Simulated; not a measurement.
Ge (diamond structure), cut as [100] wire, round, centred on atom, 0.69 nm across, its surface passivated with hydrogen (9 Ge and 12 H atoms per period); geometry relaxed with PBE. The relaxation kept the symmetry of its start, so a lower minimum of less symmetry isn't excluded. The period along the axis is held at the bulk value. With PBE the gap on the k-mesh of the run is 3.84 eV. k-points: Γ-centred 1×1×5 mesh; occupations: Fermi-Dirac, 0.020 eV; spin polarisation not allowed. Scalar-relativistic, no spin-orbit coupling.

### Question
What gap does HSE06 give on the same geometry and mesh?

### Answer
4.76 eV, wider by 0.92 eV.
